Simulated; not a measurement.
Given:

```
CELL_PARAMETERS angstrom
      5.67350    -5.67350    -5.67350
     -5.67350     5.67350    -5.67350
      5.67350     5.67350     5.67350
ATOMIC_POSITIONS crystal
  H  0.50012 0.51639 0.01534
  Cs 0.00109 0.99986 0.99831
  Cs 0.99964 0.49899 0.49881
  Cs 0.49998 0.00130 0.50104
  Pb 0.50007 0.49925 0.49917
  Pb 0.00046 0.99960 0.49916
  Pb 0.99972 0.49935 0.99902
  Pb 0.50029 0.99955 0.99902
  Cl 0.24013 0.49840 0.25832
  Cl 0.76037 0.01898 0.25848
  Cl 0.75867 0.49910 0.73995
  Cl 0.24144 0.98192 0.74038
  Cl 0.76011 0.75787 0.51745
  Cl 0.24206 0.24080 0.48214
  Cl 0.24035 0.75837 0.99797
  Cl 0.75823 0.24092 0.99879
  Cl 0.50006 0.24003 0.25869
  Cl 0.01929 0.75947 0.25872
  Cl 0.98080 0.23938 0.73997
  Cl 0.50066 0.75946 0.73982
```

Spin-polarised, with starting moments of sign H+ Cs0 Cs0 Cs0 Pb0 Pb0 Pb0 Pb0 Cl+ Cl+ Cl+ Cl+ Cl+ Cl+ Cl+ Cl+ Cl+ Cl+ Cl+ Cl+.

Computed with r2SCAN (PAW; 500 eV plane waves; no spin-orbit coupling). k-mesh 3×3×3 (Γ-centred); smearing 0.01 eV (Fermi–Dirac).

Problem. Predict the gap of the supercell, total moment of the cell and pressure.

Solution. The gap of the supercell comes out as zero, the total moment of the cell is 1.3 μB and the pressure is -1.0 GPa.

Other magnetic orders, which the real material may have, were not ruled out. In so small a cell the defect repeats every few ångströms: this is an ordered compound, not a dilute defect. A case with no gap was solved on a k-mesh chosen for an insulator, which is coarse for it. The cell was made from CsPbCl$_{3}$ in the cubic perovskite structure (space group Pm-3m, No. 221) by this change: H on a Cs site. Many cubic perovskites are stable only at high temperature; tilts and polar distortions were not tested. The defect cell is spin-polarised and ends with 1.3 μB, a fractional moment that hangs on the mesh and smearing. This is not the structure that CsPbCl3 has at room temperature and ambient pressure.
